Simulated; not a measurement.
```
Ru
1.0
    2.72194     0.00000     0.00000
   -1.36097     2.35727     0.00000
    0.00000     0.00000     4.29374
Ru
2
Direct
  0.00000   0.00000   0.00000
  0.66667   0.33333   0.50000
```

These are PBE (plane waves to 420 eV, PAW) values and carry that method's errors. No spin–orbit coupling; the runs are not spin-polarised. Its k-point mesh 27×27×24, Fermi–Dirac width 0.1 eV.

Q: Which polytype is this, and how does it compare with the cubic form?

A: Ru 2H (hh), stacking AC, hexagonality 100 %, space group P6_3/mmc; -113 meV/atom against 3C, layer spacing over a = 0.7887 (ideal 0.8165).
